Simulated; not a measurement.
GaN, alloy series

Consider GaN in the wurtzite structure (space group P6_3mc, No. 186; a = 3.183 Å, c = 5.185 Å).

The other end (x = 1) is InN in the wurtzite structure (space group P6_3mc, No. 186): 15.47 Å³/atom, gap zero.

In replaces a fraction x of Ga; each row is one arrangement (x, atoms in the cell, starting space group or random), fully relaxed.

Method: PBEsol, PAW, 420 eV (without spin-orbit coupling).

Candidates:
(a) x(In) = 0.667, 12 atoms, Cm
(b) x(In) = 0.833, 12 atoms, Cm
(c) x(In) = 0.5, 12 atoms, Cm (arrangement B)

Base values:

| Quantity | Value |
|---|---|
| Band gap | 1.88 eV |

Problem. Order them by band gap, lowest first.

Solution. (b) x(In) = 0.833, 12 atoms, Cm (zero), (a) x(In) = 0.667, 12 atoms, Cm (0.16 eV), (c) x(In) = 0.5, 12 atoms, Cm (arrangement B) (0.43 eV)

These are small ordered cells, not random alloys; other orderings at the same x differ. Stability against distortions was not tested. The final runs are not spin-polarised. Gaps under 0.05 eV, about the width of the smearing, are given as zero. The zero or small gap of In2GaN3, InN and In5GaN6 can change with the level of theory.
